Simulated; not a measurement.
Response to strain in TiAl

Consider TiAl (space group P4/mmm, No. 123; relaxed with 0.1 eV smearing).

```yaml
crystal:
  lattice:
    - [2.79629, 0.00000, 0.00000]
    - [0.00000, 2.79629, 0.00000]
    - [0.00000, 0.00000, 4.03814]
  atoms:
    - { symbol: Ti, position: [0.00000, 0.00000, 0.00000] }
    - { symbol: Al, position: [0.50000, 0.50000, 0.50000] }
```

Cartesian axes are those of the cell as printed.

Strains are applied to the cell and any free atomic positions relax.

Computed with PBEsol/PAW, spin-orbit coupling left out.

Candidates:
(a) tensor shear ε_xz = +1.43 %
(b) tensor shear ε_xz = +0.57 %
(c) tensor shear ε_xz = +1.14 %

Notes on the quantities. energy relative to the base: free energy F.

Order them by energy relative to the base, highest first.

(a) tensor shear ε_xz = +1.43 % (+4.8 meV/atom), (c) tensor shear ε_xz = +1.14 % (+3.1 meV/atom), (b) tensor shear ε_xz = +0.57 % (+0.8 meV/atom)

Stability against distortions was not tested. All final runs are without spin polarisation.
